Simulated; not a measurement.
Take a 12-atom supercell of WS$_{2}$ in the 2H-MoS2 type structure (space group P6_3/mmc, No. 194; a = 3.115 Å, c = 11.773 Å; layered, stacked along the Cartesian z axis) at its relaxed geometry as the base.

Computed with PBEsol-D3(BJ), scalar-relativistic without spin-orbit coupling, earlier PAW set.

Base values:

| Item | Result |
|---|---|
| Pressure | 0.0 GPa |
| Mean distance from the defect site to its nearest host atoms | 2.39 Å |

It is then changed as follows: one S atom is replaced by Se, atoms relaxed at fixed cell, starting from a slightly rattled geometry.

Task: How does this affect the pressure?

Result: The pressure goes from zero to 1.4 GPa.

Task: What happens to the mean distance from the defect site to its nearest host atoms?

Result: The mean distance from the defect site to its nearest host atoms increases by 0.11 Å (2.39 Å → 2.50 Å).

Task: What does the calculation give for the largest displacement of a host atom from its site in the perfect cell after the change?

Result: The largest displacement of a host atom from its site in the perfect cell comes out as 0.07 Å.

The cell is small, so the values are those of an ordered compound at a high defect concentration; dilute-limit values will differ. Seeded moments were not kept for Se on a S site. The defect cell is spin-polarised and ends with 0.0 μB.
